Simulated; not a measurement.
We look at the energy of one form of Si over another. The value is E(A) − E(B), in meV per atom.

A: Si (Fd-3m), a hypothetical open framework of linked Si4 tetrahedra, like that of T-carbon, 8 atoms in the cell, k-point mesh 6×6×6 on the run's own vectors.
```yaml
crystal:
  lattice:
    - [0.00000, 5.93496, 5.93496]
    - [5.93496, 0.00000, 5.93496]
    - [5.93496, 5.93496, 0.00000]
  atoms:
    - { symbol: Si, position: [0.07032, 0.07032, 0.07032] }
    - { symbol: Si, position: [0.17968, 0.17968, 0.17968] }
    - { symbol: Si, position: [0.07032, 0.07032, 0.78904] }
    - { symbol: Si, position: [0.17968, 0.17968, 0.46096] }
    - { symbol: Si, position: [0.46096, 0.17968, 0.17968] }
    - { symbol: Si, position: [0.78904, 0.07032, 0.07032] }
    - { symbol: Si, position: [0.17968, 0.46096, 0.17968] }
    - { symbol: Si, position: [0.07032, 0.78904, 0.07032] }
```

B: Si (diamond, Fd-3m), 2 atoms in the cell, k-point mesh 10×10×10 on the run's own vectors.
```xyz
2
Lattice="0.0000 2.7350 2.7350 2.7350 0.0000 2.7350 2.7350 2.7350 0.0000" Properties=species:S:1:pos:R:3 pbc="T T T"
Si     4.1025     4.1025     4.1025
Si     2.7350     2.7350     2.7350
```

Plane-wave PAW calculations with the program, its default PAW set, cutoff 420 eV, 500 eV for r2SCAN. The structures are at rest with PBE; other levels are single points on them. HSE06 runs on coarser k-point meshes, mended by the PBE difference between the two meshes. Neutral cells; Fermi-Dirac smearing of at most 0.05 eV in the solids, energies taken to zero width. The lattices are those relaxed with PBE, so at other levels the solids can be strained, which adds to the spread. A dispersion term (D3(BJ), or D4 for r2SCAN) was computed beside these levels and is taken off wherever the name lacks it. Static lattices, no vibrational contributions. No structure search was made; lower ones may exist. No phonons were computed, so the higher form may be unstable once its symmetry is let go.

Problem. What value does r2SCAN give?

Solution. 1122 meV/atom for A less B, so Si (diamond, Fd-3m) (B) lies lower.

Problem. What do the other levels give, and how wide is the spread?

Solution. 
```json
[
 {"Level": "PBE", "value (meV/atom)": "1022", "less r2SCAN": "-100"},
 {"Level": "HSE06", "value (meV/atom)": "1131", "less r2SCAN": "9"}
]
```

The levels span 109 meV/atom, from PBE (1022) to HSE06 (1131).
